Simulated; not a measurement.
AlAs under load (space group R3m), PBEsol with spin-orbit coupling, rigid bands run with an electronic-structure code. Condition of this run: uniaxial stress along [111] of 1 GPa (compression positive) (the target of the relaxation). Band gap 1.20 eV, N_c = 1.76e19 cm⁻³ and N_v = 1.19e19 cm⁻³ at 300 K, conductivity masses of 0.326 mₑ (electrons) and 0.505 mₑ (holes). Take k_BT = 0.02585 eV.

Problem. What built-in voltage has an abrupt junction with N_A = 1e16 and N_D = 1e18 cm⁻³, all dopants ionised?

Solution. V_bi = E_g/e − (k_BT/e) ln(N_c N_v/(N_A N_D)) = 1.20 − 0.02585 × 9.95 = 0.94 V, for the computed gap.

Problem. Find the intrinsic carrier density and the intrinsic Fermi level.

Solution. n_i = √(N_c N_v) exp(−E_g/2k_BT) = 1.45e19 × exp(−23.21) = 1.2e9 cm⁻³. The level lies (k_BT/2) ln(N_v/N_c) = -5 meV from mid-gap (positive towards the conduction band). Each 0.1 eV added to the gap lowers n_i by a factor of 6.9.

Problem. What thermal injection velocity √(2k_BT/πm) limits a ballistic channel?

Solution. 9.42e6 cm/s for electrons and 7.57e6 cm/s for holes, a ratio of √(m_h/m_e) = 1.24, for dilute carriers and direction-averaged masses. Under this stress holes are much lighter along [111] than across it, so their true limit depends on the channel's direction.

Rigid bands with the computed gap, which PBEsol makes much too small: real AlAs has a higher built-in voltage and an intrinsic density lower by orders of magnitude. Masses take one relaxation time for all states.
